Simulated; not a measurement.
Consider K in the bcc (W type) structure (space group Im-3m, No. 229; a = 5.279 Å).

(Cell as relaxed with PBE.)

Levels (PAW, earlier PAW set): PBE (420 eV, without spin-orbit coupling); r2SCAN (500 eV, spin-orbit coupling left out).

Each level relaxes its own structure.

| quantity | PBE | r2SCAN |
|---|---|---|
| volume per atom | 73.58 Å³ | 76.32 Å³ |
| lattice parameter a | 5.279 Å | 5.344 Å |
| band gap | zero | zero |

PBE's volume per atom lies 2.74 Å³ below r2SCAN's (3.6 %); PBE's lattice parameter a lies 0.065 Å below r2SCAN's (1.2 %); the two agree on the band gap. Neither level is exact; r2SCAN is the comparison here, not a measurement.

No phonon test of stability was made.
